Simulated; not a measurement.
For CdSiAs₂ (I-42d, No. 122; start mp-3078), PBE (plane waves, PAW) gives:

```
Quantity                  Result
------------------  ------------
lattice constant a       5.973 Å
c axis length           11.084 Å
bulk modulus B0         59.1 GPa
cohesive energy     2.94 eV/atom
```

Task: What does r²SCAN (plane waves, PAW) give for the same quantities?

Result: 
- lattice constant a: 5.915 Å (decreases by 1.0 %)
- lattice parameter c: 10.943 Å (falls by 1.3 %)
- bulk modulus: 68.3 GPa (rises by 16 %)
- cohesive energy: 3.07 eV/atom (rises by 0.13 eV/atom)

Changes are worked out from the printed values.

Unless a cell is named, each level is at its own relaxed cell (PBE 24.72, r²SCAN 23.93 Å³/atom).

Caveats: the bulk modulus is −V dP/dV from two relaxed cells at ±2 % in volume (PBE, r²SCAN); the relaxation could not lower the start's symmetry, so the cell can be a saddle point above a distorted one (PBE, r²SCAN). The program's density-functional and Hartree–Fock values are scalar-relativistic unless marked +SOC, with PAW data made under PBE.

A start named mp-… is a Materials Project structure, which can be a computed phase never made.
